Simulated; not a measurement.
Starting geometry of a relaxation of a model of amorphous carbon (C64), as a relaxation without the moments of this run left it. It is a model cell: composition and starting density were chosen by hand, and all elements were melted together.

```yaml
crystal:
  lattice:
    - [8.66994, 0.09182, 0.09959]
    - [0.09182, 8.97872, 0.05850]
    - [0.09959, 0.05850, 8.86758]
  atoms:
    - { symbol: C, position: [0.97541, 0.13047, 0.45924] }
    - { symbol: C, position: [0.96213, 0.79656, 0.97776] }
    - { symbol: C, position: [0.61482, 0.34466, 0.16195] }
    - { symbol: C, position: [0.79557, 0.75534, 0.98261] }
    - { symbol: C, position: [0.37922, 0.26608, 0.43841] }
    - { symbol: C, position: [0.82025, 0.76947, 0.25987] }
    - { symbol: C, position: [0.72871, 0.06428, 0.97008] }
    - { symbol: C, position: [0.02597, 0.48824, 0.40072] }
    - { symbol: C, position: [0.48301, 0.32973, 0.55493] }
    - { symbol: C, position: [0.58012, 0.52195, 0.70266] }
    - { symbol: C, position: [0.87573, 0.32754, 0.09552] }
    - { symbol: C, position: [0.21644, 0.71461, 0.12047] }
    - { symbol: C, position: [0.77289, 0.87956, 0.37454] }
    - { symbol: C, position: [0.34022, 0.54412, 0.34817] }
    - { symbol: C, position: [0.32968, 0.74814, 0.01574] }
    - { symbol: C, position: [0.52611, 0.22542, 0.19021] }
    - { symbol: C, position: [0.03524, 0.27446, 0.09125] }
    - { symbol: C, position: [0.42729, 0.82345, 0.63104] }
    - { symbol: C, position: [0.88910, 0.50160, 0.48004] }
    - { symbol: C, position: [0.64001, 0.67284, 0.74260] }
    - { symbol: C, position: [0.40486, 0.98609, 0.63415] }
    - { symbol: C, position: [0.13132, 0.36689, 0.38729] }
    - { symbol: C, position: [0.72028, 0.64298, 0.89689] }
    - { symbol: C, position: [0.11501, 0.94548, 0.80638] }
    - { symbol: C, position: [0.73628, 0.98505, 0.12368] }
    - { symbol: C, position: [0.49948, 0.48639, 0.57157] }
    - { symbol: C, position: [0.07329, 0.61625, 0.31816] }
    - { symbol: C, position: [0.54274, 0.06427, 0.63707] }
    - { symbol: C, position: [0.83017, 0.03661, 0.69154] }
    - { symbol: C, position: [0.81089, 0.60575, 0.53681] }
    - { symbol: C, position: [0.26135, 0.05695, 0.60537] }
    - { symbol: C, position: [0.75277, 0.83052, 0.11954] }
    - { symbol: C, position: [0.59898, 0.26735, 0.79888] }
    - { symbol: C, position: [0.73188, 0.86366, 0.52658] }
    - { symbol: C, position: [0.92907, 0.23027, 0.20378] }
    - { symbol: C, position: [0.96981, 0.04460, 0.59814] }
    - { symbol: C, position: [0.98221, 0.92322, 0.88593] }
    - { symbol: C, position: [0.22563, 0.63421, 0.26251] }
    - { symbol: C, position: [0.43746, 0.59779, 0.45976] }
    - { symbol: C, position: [0.47786, 0.18629, 0.03425] }
    - { symbol: C, position: [0.87877, 0.13346, 0.32738] }
    - { symbol: C, position: [0.11713, 0.00875, 0.66634] }
    - { symbol: C, position: [0.73203, 0.40399, 0.07463] }
    - { symbol: C, position: [0.32345, 0.22437, 0.01378] }
    - { symbol: C, position: [0.69075, 0.99900, 0.61776] }
    - { symbol: C, position: [0.18439, 0.25813, 0.03952] }
    - { symbol: C, position: [0.41513, 0.87130, 0.36928] }
    - { symbol: C, position: [0.69501, 0.49798, 0.93900] }
    - { symbol: C, position: [0.77774, 0.02147, 0.28433] }
    - { symbol: C, position: [0.42949, 0.00556, 0.32839] }
    - { symbol: C, position: [0.73608, 0.72162, 0.60487] }
    - { symbol: C, position: [0.54118, 0.22657, 0.66118] }
    - { symbol: C, position: [0.28852, 0.39445, 0.36804] }
    - { symbol: C, position: [0.25000, 0.17824, 0.51066] }
    - { symbol: C, position: [0.43241, 0.76034, 0.48319] }
    - { symbol: C, position: [0.45106, 0.15761, 0.31872] }
    - { symbol: C, position: [0.41370, 0.76939, 0.90191] }
    - { symbol: C, position: [0.60505, 0.16067, 0.92988] }
    - { symbol: C, position: [0.96424, 0.69917, 0.23137] }
    - { symbol: C, position: [0.10862, 0.22120, 0.45140] }
    - { symbol: C, position: [0.05032, 0.73757, 0.09312] }
    - { symbol: C, position: [0.83994, 0.01445, 0.85487] }
    - { symbol: C, position: [0.49019, 0.76162, 0.76563] }
    - { symbol: C, position: [0.61937, 0.42055, 0.81754] }
```

The numbers are results of PBE-D3(BJ), scalar-relativistic without spin-orbit coupling (plane waves to 420 eV, PAW), not measurements. Sampling: one k-point at (1/4, 1/4, 1/4); Fermi-Dirac width 0.01 eV; collinear spin, started from moments on atoms (at the end a net moment of 0.0 μB, with unpaired spins of both signs, a broken-symmetry state; no other order was tried). The cell may change its volume and shape.

Cut-offs for bonds: C-C 1.72 Å.

**Question.** What does the relaxation do?

**Answer.** The energy falls by 1 meV/atom in 7 steps, and the largest force component goes from 0.32 to 0.021 eV/Å. The run converged. The volume changes by +0.1 %, to 691.1 Å³ (the energy change holds a step of up to some meV/atom where a fresh plane-wave basis is taken at the new cell). Stress components of up to 0.0 GPa stay. Mean coordination at one set of cut-offs (metal atoms count anions alone where O, N, F or Cl are present): C 2.88 to 2.88.

**Question.** Which 6 atoms move most, and how (Å, apart from the cell's own change and a common shift)?

**Answer.** 
```json
[
 {"atom": "C62", "dx": "0.03", "dy": "0.07", "dz": "0.00"},
 {"atom": "C24", "dx": "-0.03", "dy": "-0.05", "dz": "-0.03"},
 {"atom": "C2", "dx": "-0.05", "dy": "0.02", "dz": "0.00"},
 {"atom": "C3", "dx": "0.02", "dy": "-0.04", "dz": "0.00"},
 {"atom": "C29", "dx": "0.01", "dy": "0.04", "dz": "0.00"},
 {"atom": "C4", "dx": "-0.03", "dy": "-0.02", "dz": "0.02"}
]
```
